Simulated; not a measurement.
The (110) surface of zinc-blende AlAs in its 1x1 cell (cut with top plane Al + As, bottom plane Al + As), outermost plane spacing 2.03 Å in the ideal cut

Calculation: HSE06, at the PBE geometry (plane waves to 420 eV, PAW).

Slab: 14 atoms, Al7As7, 12.2 Å thick at the start; k 4x3x1, smearing 0.025 eV, dipole-corrected; single point; on the structure that PBE left under its start's symmetry; no spin, no spin-orbit, no U.

```json
{
  "surface energy (mean of both faces)": "0.81 J/m^2",
  "ionisation potential (bulk valence edge below the top vacuum level)": "5.81 eV",
  "electron affinity (the ionisation potential less the bulk band gap)": "3.67 eV",
  "cost": "around 22 core-minutes (rough)"
}
```
